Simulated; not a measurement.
## Band edges of wurtzite ZnS (P6_3mc) under hydrostatic pressure

Cell and atoms are relaxed with PBEsol to each stress (compression positive); bands and masses by PBE with spin-orbit coupling, rigid bands (plane waves, PAW).

```cif
data_S2Zn2
_chemical_formula_sum 'Zn2 S2'
_space_group_name_H-M_alt 'P 1'
_space_group_IT_number 1
_cell_length_a 3.78213
_cell_length_b 3.78213
_cell_length_c 6.20780
_cell_angle_alpha 90.000
_cell_angle_beta 90.000
_cell_angle_gamma 120.000
loop_
_space_group_symop_operation_xyz
  'x, y, z'
loop_
_atom_site_label
_atom_site_type_symbol
_atom_site_fract_x
_atom_site_fract_y
_atom_site_fract_z
_atom_site_occupancy
Zn1 Zn 0.33333 0.66667 0.00042 1
Zn2 Zn 0.66667 0.33333 0.50042 1
S1 S 0.33333 0.66667 0.37458 1
S2 S 0.66667 0.33333 0.87458 1
```

```
stress (GPa)  ln(V/V₀) (%)  gap (eV)  mean mₑ*
------------  ------------  --------  --------
-3.00                 4.19     2.092     0.184
-2.00                 2.70     2.156     0.186
-1.00                 1.30     2.217     0.189
0                        0     2.275     0.192
1.00                 -1.25     2.330     0.194
2.00                 -2.42     2.383     0.196
4.00                 -4.61     2.480      0.20
6.00                 -6.61     2.570      0.20
```

 Masses are conductivity masses at 300 K in electron masses, harmonic means over x, y and z.

Estimate the bulk modulus from the two loads next to zero.

B ≈ −Δp/Δln V = 2.00 GPa/2.55 % = 78 GPa (PBEsol), a mean over this interval.

How fast does the gap move on either side of zero load?

Under tension, (2.217 − 2.275) eV over -1.00 GPa = 58 meV/GPa, or about -4.5 eV per unit ln V; under compression, (2.330 − 2.275) eV over 1.00 GPa = 55 meV/GPa, or about -4.4 eV per unit ln V. The two slopes part by 3 meV/GPa; gaps are resolved to about 0.01 eV, which allows 20 meV/GPa, so these rows don't tell them apart.

Masses are those of dilute carriers in rigid bands with one relaxation time, without polarons. Third decimals of gaps are kept for the arithmetic. Every relaxation keeps the wurtzite phase (space group P6_3mc under this load), so a transition, a distortion that breaks the symmetry or fracture can't show.

ZnS (P6_3mc) is not the form stable at room temperature and pressure; it is a metastable, high-pressure, high- or low-temperature or hypothetical form.
